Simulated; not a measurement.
# KNbO3: response to strain

The reference is KNbO$_{3}$ (space group P4mm, No. 99; a = 3.975 Å, c = 4.110 Å). Axes: x, y, z lie along a, b, c of the conventional cell.

Strains are applied to the cell and any free atomic positions relax; under biaxial strain the out-of-plane vector relaxes too.

The values are results of r2SCAN, no SOC, earlier PAW set, not measurements.

Candidates:
(a) isotropic strain −2.40 %
(b) uniaxial strain ε_yy = +1.43 %
(c) biaxial strain +0.52 %, plane normal [001], relaxed out of plane

Base values:

| Quantity | Result |
|---|---|
| Smallest direct gap | 2.91 eV |

Order them by smallest direct gap, lowest first.

(b) uniaxial strain ε_yy = +1.43 % (2.82 eV), (c) biaxial strain +0.52 %, plane normal [001], relaxed out of plane (2.86 eV), (a) isotropic strain −2.40 % (3.05 eV)

Stability against distortions was not tested. This is not the structure that KNbO3 has at room temperature and ambient pressure.
